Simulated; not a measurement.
## ZnSiP2: strain along the normal

ZnSiP2 (chalcopyrite, I-42d, 18.267 Å³/atom at rest, c along z) under an equal strain ε in the (001) plane with the normal axis free, as in a coherent film. LDA in a plane-wave DFT program (PAW, default set), 420 eV, 9×9×9 Γ-centred mesh, Fermi-Dirac smearing 0.05 eV; ions are relaxed within the symmetry of each cell.

Here s stands for strain and y for normal strain.

```csv
strain (%),normal strain (%)
-3.00,?
-1.50,1.43
-0.75,0.73
0.00,0.00
0.75,-0.72
1.50,-1.46
```

### Question
Fit y against s with a straight line, and predict the withheld value at s = -3.00.

### Answer
Means: s 0, y -0.004. About the means, the sum of products is -5.4225 and the sum of squares of s is 5.6250; the slope is their ratio. Least squares gives y = -0.004 - 0.9640·s. Residuals (row less fit): -0.012, 0.011, 0.004, 0.007, -0.010; standard error 0.012 (degrees of freedom: 3). The slope, -0.96 ± 0.01, is the elastic response of the normal axis, −2C13/C33. At the withheld row, y = -0.004 - 0.9640 × (-3.00) = 2.888%. The calculation gives 2.83%, 0.058% below the prediction (1.4 % of the range of y, the withheld value included). The row lies outside the fitted rows, so this is an extrapolation. From the scatter of the fitted rows alone, a prediction at this place has a standard error of 0.020%, so the miss is 2.9 times that.

One order more, fitted to all 9 runs of the series, follows each within 0.01, so the miss is the next term of a smooth law. Rows are the converged runs of the series near zero and its far end; series whose fitted rows scatter by over a few per cent of the range, as at a crossing or softening among them, aren't shown in this form. Most that stay on the fit to the last digits aren't either.
